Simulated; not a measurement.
Ta vacancy + Ti on the Ta site (V_Ta+Ti_Ta) in bcc Ta

These are PBE, PAW (plane waves to 420 eV) values and carry that method's errors. Details: 54-site cell; 4×4×4 shifted k-points; start: the Ta site; Ta 2.87 Å away; no spin–orbit coupling; no Hubbard U; energies good to tenths of an eV; the relaxation kept the symmetry of the starting site; relaxed from one start, so a lower configuration may exist.

Neighbours after relaxation, in Å: of the emptied site: Ti 2.54; of the Ti atom: Ta 2.84, Ta 2.84, Ta 2.84.

Formation energies E_f are those of the neutral cell. Chemical conditions: host crystal and elements as references (Δμ(Ta) = 0.00 eV, Δμ(Ti) = 0.00 eV; Ti taken from its element, since no compound that bounds it was computed at this level; only phases computed here count, gases as isolated molecules at 0 K). Reference phases: Ta: bcc Ta, Ti: hcp Ti.

```
charge         moment (μB)  point group  largest move off a lattice site (Å)  E_f, host crystal and elements as references (eV)
------  ------------------  -----------  -----------------------------------  -------------------------------------------------
0       not spin-polarised          C3v                                 0.33                                               2.97
```

Point groups are those of the whole cell at tolerances of 0.03 and 0.1 Å ("near" where only the looser one holds); none is given for unsettled states.

All states together cost around 80 core-minutes (rough).
